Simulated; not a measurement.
Worked sum: formation energy of WC (rock salt, Fm-3m) from the elements

This concerns the formation energy of WC (rock salt, Fm-3m) from the elements. Reaction: C (graphite) + W (bcc) → WC (rock salt). Negative: the products are lower in energy. The value is per atom of the solid.

WC (rock salt, Fm-3m), 2 atoms in the cell; this is a cell whose start was taken from, or built on, an entry of a structure database, and that this text hasn't matched to a measured one; spin state with PBE: run without spin. Conventional cell: a = b = c = 4.3517 Å, α = β = γ = 90.00°.

Setting: static, neutral cells (PAW) whose structures rest at the PBE+D3(BJ) level. The program runs with its PAW set soft_1. Space groups of crystals are read within 0.01 Å. The runs are scalar-relativistic, without spin-orbit coupling.

Total energies of the cells in eV, at zero smearing width. They compare only within one column; the weights balance every element.

| cell | atoms | weight | PBE+D3(BJ) |
|---|---|---|---|
| WC (rock salt) | 2 | +4 | -10637.17860 |
| C (graphite) | 4 | −1 | -1004.33948 |
| W (bcc) | 1 | −4 | -10386.61227 |

PBE+D3(BJ): 4 × (-10637.17860) − (-1004.33948) − 4 × (-10386.61227) = 2.074 eV; dividing by 8 atoms gives 0.26 eV/atom.

What follows from the PBE+D3(BJ) value: A formula unit of WC has 2 atoms, so it forms with 0.2593 × 2 = 0.519 eV, or 50.1 kJ/mol at 96.485 kJ/mol per eV.
